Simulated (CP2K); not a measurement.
Worked example: self-consistent single point of La (P1, 4 atoms in the cell) in CP2K.

Method of the run: PBE, GPW, DZVP-MOLOPT-SR-GTH basis, GTH-PBE potentials (GTH_POTENTIALS) in CP2K.

The change in words: atoms moved at random. Reference geometry:
```
CELL_PARAMETERS angstrom
      3.77000     0.00000     0.00000
     -1.88500     3.26492     0.00000
      0.00000     0.00000    12.16000
ATOMIC_POSITIONS crystal
  La 0.00000 0.00000 0.50000
  La 0.00000 0.00000 0.00000
  La 0.33333 0.66667 0.25000
  La 0.66667 0.33333 0.75000
```

Reference input (self-consistent single point, DFT PBE, GPW, DZVP-MOLOPT-SR-GTH basis, GTH-PBE potentials (GTH_POTENTIALS)): CUTOFF = 500 Ry; REL_CUTOFF = 50 Ry; SMEAR/METHOD = FERMI_DIRAC; ELECTRONIC_TEMPERATURE = 1160.45 K; KPOINTS/SCHEME = MONKHORST-PACK 7 7 2; GAMMA_CENTERED = T; XC_FUNCTIONAL = PBE; La/BASIS_SET = DZVP-MOLOPT-SR-GTH-q11; La/POTENTIAL = GTH-PBE-q11; METHOD = GPW; EPS_DEFAULT = 1e-10; NGRIDS = 5. This run's input differs from it in these lines:

```diff
@@ -70,6 +70,6 @@
       SCALED
-      La       0.00000000     0.00000000     0.50000000
-      La       0.00000000     0.00000000     0.00000000
-      La       0.33333333     0.66666667     0.25000000
-      La       0.66666667     0.33333333     0.75000000
+      La      -0.01253000    -0.00404200     0.50375800
+      La      -0.00385600    -0.01309200    -0.00133700
+      La       0.33877700     0.67238300     0.25061800
+      La       0.67761000     0.34475100     0.74696100
     &END COORD
```

Log, with long lists cut:

```
 SCF WAVEFUNCTION OPTIMIZATION

  Step     Update method      Time    Convergence         Total energy    Change
     1 NoMix/Diag. 0.30E+00      -     1.29880381      -128.1362639309 -1.28E+02
     2 Broy./Diag. 0.30E+00      -     0.01045761      -127.3180404057  8.18E-01
     3 Broy./Diag. 0.30E+00      -     0.00477328      -127.1684792969  1.50E-01
     4 Broy./Diag. 0.30E+00      -     0.01233213      -126.8320168194  3.36E-01
     5 Broy./Diag. 0.30E+00      -     0.00083293      -126.7170418543  1.15E-01
     6 Broy./Diag. 0.30E+00      -     0.00111679      -126.6956075227  2.14E-02
   [... 6 lines left out ...]
    13 Broy./Diag. 0.30E+00      -     0.00000153      -126.6923132701 -1.78E-05
    14 Broy./Diag. 0.30E+00      -     0.00000087      -126.6923330259 -1.98E-05
    15 Broy./Diag. 0.30E+00      -     0.00000028      -126.6923425421 -9.52E-06
    16 Broy./Diag. 0.30E+00      -     0.00000007      -126.6923455752 -3.03E-06
  *** SCF run converged in    16 steps ***

  Overlap energy of the core charge distribution:               0.00000000000000
  Self energy of the core charge distribution:               -255.20351255805053
  Core Hamiltonian energy:                                     50.17215007499863
  Hartree energy:                                              95.79772315744262
  Exchange-correlation energy:                                -17.45251249799688
  Electronic entropic energy:                                  -0.00619375131391
  Fermi energy:                                                 0.33481049909202

  Total energy:                                              -126.69234557515279
  Total energy (extrapolated to T->0):                       -126.68924869949583

                     Mulliken Population Analysis

   [... lines left out ...]

 STRESS| Analytical stress tensor [bar]
 STRESS|                        x                   y                   z
 STRESS|      x        1.13399982612E+04  -1.20503680333E+02   6.63770283044E-02
 STRESS|      y       -1.20503680333E+02   1.19102098348E+04  -2.69496029088E+01
 STRESS|      z        6.63770283044E-02  -2.69496029088E+01   1.53205030297E+04
 STRESS| 1/3 Trace                                             1.28569037086E+04
```

The run converged in 16 iterations. Against the reference run the free energy rises by 2.0 meV/atom, the pressure hardly changes (1.28 to 1.29 GPa) and the largest force goes from 0.000 to 0.169 eV/Å.

The starting cell has typed, rounded lattice constants, without a prior relaxation at this level. For this run, on top of that: atoms moved at random. Values carry the incompleteness of an atom-centred basis.

Cost on one core of a shared machine: roughly 2 min.
